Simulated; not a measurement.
SrO under load (space group Fm-3m), PBE, rigid bands. Condition of this run: hydrostatic pressure of 1.8 GPa (compression positive) (the target of the relaxation). Band gap 3.30 eV, N_c = 3.38e19 cm⁻³ and N_v = 2.90e20 cm⁻³ at 300 K, conductivity masses of 0.513 mₑ (electrons) and 1.33 mₑ (holes). Take k_BT = 0.02585 eV.

What thermal injection velocity √(2k_BT/πm) limits a ballistic channel?

7.51e6 cm/s for electrons and 4.67e6 cm/s for holes, a ratio of √(m_h/m_e) = 1.61, for dilute carriers.

A film of it is 2 nm thick. Estimate the confinement energies in an infinite well.

ħ²π²/(2m t²) = 0.376 eV·nm²/(m/mₑ × t²) gives 183 meV for electrons and 70.7 meV for holes, so the gap would widen to about 3.55 eV. Finite barriers and nonparabolic bands lower this, and with several valleys or bands the heaviest mass along the normal sets the lowest level, not this average.

Find the intrinsic carrier density and the intrinsic Fermi level.

n_i = √(N_c N_v) exp(−E_g/2k_BT) = 9.90e19 × exp(−63.82) = 1.9e-8 cm⁻³. The level lies (k_BT/2) ln(N_v/N_c) = 28 meV from mid-gap (positive towards the conduction band). Each 0.1 eV added to the gap lowers n_i by a factor of 6.9.

Rigid bands with the computed gap; masses take one relaxation time for all states. Spin-orbit coupling is left out; where it splits the top of the valence band, N_v and the p-type Seebeck coefficient come out somewhat high without it. Geometry: cell and atoms relaxed with PBEsol.
